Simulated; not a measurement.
Unnamed-code run on SnSeS (P3m1, 3 atoms in the cell): self-consistent single point.

Level of theory: LDA (PW92), default PAW files made with PBE (plane waves; the unnamed code).

```
CELL_PARAMETERS angstrom
      3.77900     0.00000     0.00000
     -1.88950     3.27271     0.00000
      0.00000     0.00000     6.39585
ATOMIC_POSITIONS crystal
  Sn 0.33333 0.66667 0.01547
  Se 0.00000 0.00000 0.75771
  S  0.66667 0.33333 0.23464
```

Reference input (self-consistent single point, DFT, LDA (PW92), plane waves, default PAW files made with PBE): basis.ecutwfc = 420 eV; kpoints.mp_grid.grid = 8 8 4; hamiltonian.xc = lda; hamiltonian.pseudopotentials = {kind: paw} (the program's default PAW files); scf.occupations.method = fixed. This run's input differs from it in these lines:

Unnamed-code input:
```diff
@@ -18,3 +18,3 @@
 scf:
-  occupations: { method: fixed }
+  occupations: { method: fermi_dirac, width: 1.0 }
 output:
```

Output, abridged:

```
SCF iter   1: F=—  HF=-12135.185870 eV  |F-HF|=—  |Δ(HF+E_count)|=         —  Δρ=1.46e-2  dr2=2.15e-1  ethr=1.77e-3  ⟨swp⟩=9.0  Hψ=6066  notcnv=0
all-band conjugate gradients solve this SCF's bands
preconditioner: auto → LDOS
SCF iter   2: F=—  HF=-12135.126639 eV  |F-HF|=—  |Δ(HF+E_count)|=   5.92e-2  Δρ=2.78e-3  dr2=8.28e-3  ethr=5.98e-4  ⟨swp⟩=1.2  Hψ=1544  notcnv=0
SCF iter   3: F=—  HF=-12135.125770 eV  |F-HF|=—  |Δ(HF+E_count)|=   8.69e-4  Δρ=1.85e-3  dr2=4.48e-3  ethr=2.30e-5  ⟨swp⟩=2.1  Hψ=1889  notcnv=0
SCF iter   4: F=—  HF=-12135.124237 eV  |F-HF|=—  |Δ(HF+E_count)|=   1.53e-3  Δρ=5.86e-4  dr2=4.78e-4  ethr=1.24e-5  ⟨swp⟩=2.0  Hψ=1400  notcnv=0
SCF iter   5: F=—  HF=-12135.124075 eV  |F-HF|=—  |Δ(HF+E_count)|=   1.62e-4  Δρ=1.46e-4  dr2=2.70e-5  ethr=1.33e-6  ⟨swp⟩=2.3  Hψ=1886  notcnv=0
SCF iter   6: F=—  HF=-12135.124064 eV  |F-HF|=—  |Δ(HF+E_count)|=   1.09e-5  Δρ=1.71e-5  dr2=5.01e-7  ethr=7.49e-8  ⟨swp⟩=2.1  Hψ=1597  notcnv=0
SCF iter   7: F=-12135.124064 eV  HF=-12135.124064 eV  |F-HF|=5.91e-9  |Δ(HF+E_count)|=   1.84e-7  Δρ=2.41e-6  dr2=6.30e-9  ethr=2.78e-10  ⟨swp⟩=7.5  Hψ=5709  notcnv=0
SCF 1 converged in 7 iterations: F = -12135.124064 eV  dr2 = 6.30e-9
Free energy (F): -12135.124064 eV
Internal energy: -12130.873569 eV  (E = F + TS)
E sigma→0 (E₀):  -12132.998817 eV
Entropy (-TS):   -4.250494 eV (-1416.831 meV/atom)
Fermi energy:    7.020026 eV
--- Forces (eV/Å), atoms counted from 1 ---
  atom   1  Sn     0.00000000     0.00000000     0.00135336
  atom   2  Se     0.00000000     0.00000000    -0.68949534
  atom   3  S     -0.00000000    -0.00000000     0.68818493
--- Stress (GPa, compression-positive) ---
        3.791238       0.000000      -0.000000
        0.000000       3.791238      -0.000000
       -0.000000      -0.000000       2.801810
  P = ⅓ Tr σ = 3.4614 GPa (34.614 kbar)
  The stress holds the Pulay correction. Without it, at fixed plane waves, as pw.x and ABINIT print it: P = 3.4230 GPa
```

The run converged in 7 iterations. Against the reference run the free energy goes down by 616 meV/atom, the pressure goes from -3.21 to 3.46 GPa and the largest force goes from 0.789 to 0.689 eV/Å.

The starting cell comes from a database of computed structures (which also holds hypothetical and non-ambient phases and stackings), without a prior relaxation at this level. Its lattice was rescaled by up to half a per cent. One atom was moved a little off its site on purpose. With fixed occupations the pressure is -3.21 GPa, so the cell is larger than its equilibrium volume at this level. The positive pressure of this run comes from the smearing of 1 eV, which is far too wide for the ground state of this semiconductor: it excites many electrons across the gap and changes the forces too. The unnamed code's pressure includes its estimate of the finite-basis (Pulay) stress. A gap is left out here, as mesh or smearing make it unsure.
